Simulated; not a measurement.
Starting geometry of a relaxation of a model of amorphous Al₂₈O₄₅Ga₂, as a machine-learned potential (CHGNet) left it. It is a model cell: composition and starting density were chosen by hand, and all elements were melted together.

```xyz
75
Lattice="9.3764 0.0000 0.0000 0.0000 9.3764 0.0000 0.0000 0.0000 9.3764" Properties=species:S:1:pos:R:3 pbc="T T T"
Al     7.4201     5.2632     6.5027
Al     2.3244     6.1945     8.3467
Al     8.5472     5.9900     0.0362
Al     2.3669     7.6993     2.3014
Al     4.8881     5.6459     1.9834
Al     0.4317     1.2451     6.1984
Al     5.7805     7.5409     4.6104
Al     2.8440     8.5238     5.6981
Al     0.8757     8.3058     8.0146
Al     9.3538     6.0820     3.4493
Al     5.5064     8.7999     7.0663
Al     1.1178     1.0113     1.0612
Al     5.5516     4.3581     4.5911
Al     8.5483     8.2870     2.1583
Al     5.8237     2.6451     7.2947
Al     7.1574     1.5182     0.9700
Al     8.5593     7.7477     5.6372
Al     5.7298     6.0342     8.4537
Al     8.7174     2.8827     8.5434
Al     2.7136     1.6613     8.1838
Al     3.8975     2.6403     1.7355
Al     2.6498     4.3074     3.6794
Al     6.7536     1.2711     5.0199
Al     5.4094     9.2247     2.2906
Al     9.1145     2.7234     3.5605
Al     2.3193     1.0597     3.8362
Al     3.7494     4.4590     6.8687
Al     0.6515     4.4427     6.1526
O      9.2662     8.9766     6.7220
O      7.6775     2.3978     2.4652
O      2.1426     7.5656     7.0088
O      5.8626     4.5097     7.1764
O      7.1203     9.1203     1.5274
O      5.1867     7.1991     2.8977
O      8.9372     1.4952     0.3564
O      6.4644     5.8109     5.0341
O      2.5888     2.1490     0.5946
O      8.5212     3.8815     6.9372
O      6.9146     2.4434     8.7466
O      2.9273     6.9039     0.6418
O      5.3515     1.5975     1.4961
O      4.0156     5.7512     8.0528
O      5.9726     0.0610     3.9736
O      5.4768     7.8506     8.6099
O      8.5664     1.6277     4.9689
O      3.7035     9.0244     1.6916
O      6.0886     5.4312     0.6954
O      3.9690     2.8001     7.4680
O      1.7574     6.0764     3.2164
O      9.1302     6.0033     5.6297
O      1.7214     0.1403     8.9041
O      8.6759     4.4742     3.3114
O      5.8154     4.3920     2.8851
O      2.0810     0.8621     5.6334
O      3.8350     4.6658     5.0497
O      6.2630     0.9717     6.7225
O      8.5095     6.5619     1.7294
O      1.2122     3.6080     4.6684
O      7.5026     6.2802     7.9912
O      0.8600     8.6647     1.7442
O      0.9467     1.6040     2.8283
O      8.7520     7.7988     3.8820
O      3.9064     0.2636     7.7964
O      3.5012     4.4586     2.0177
O      1.9704     4.7904     7.2251
O      3.3709     2.4072     3.4358
O      8.6824     4.2629     0.3673
O      0.9223     2.2593     7.5635
O      2.5644     8.6272     3.9006
O      6.9030     8.0498     5.9713
O      6.0706     2.8673     5.2824
O      4.4916     7.9864     5.7714
O      0.6152     6.7353     8.7583
Ga     3.7871     8.4844     9.2785
Ga     7.4075     4.2147     1.8934
```

Computed with PBE, scalar-relativistic without spin-orbit coupling (plane waves to 420 eV, PAW). Sampling: the zone centre alone; Fermi-Dirac width 0.02 eV; no spin polarisation. The cell may change its shape at fixed volume.

Cut-offs for bonds: Al-Al 2.66 Å, Al-O 2.26 Å, Al-Ga 2.67 Å, O-O 1.58 Å, O-Ga 2.26 Å, Ga-Ga 2.68 Å. Two cations that share two anions don't count as bonded, nor two that share one unless they lie closer than Al-Al 2.59 Å, Al-Ga 2.60 Å, Ga-Ga 2.61 Å.

Q: What does the relaxation do?

A: The energy falls by 11 meV/atom in 24 steps, and the largest force component goes from 0.29 to 0.021 eV/Å. The run converged. Stress components of up to 1.1 GPa stay. Mean coordination at one set of cut-offs (metal atoms count anions alone where O, N, F or Cl are present): Al 4.57 to 4.61, O 3.04 to 3.07, Ga 4.50 to 4.50.

Q: Which 6 atoms move most, and how (Å, apart from the cell's own change and a common shift)?

A: 
```
atom     dx     dy     dz
----  -----  -----  -----
O66    0.52  -0.75  -0.18
O34   -0.73  -0.39   0.29
Al24  -0.14   0.65   0.10
Al22  -0.22   0.38   0.07
O64   -0.37  -0.14   0.13
Al5   -0.38  -0.08  -0.07
```
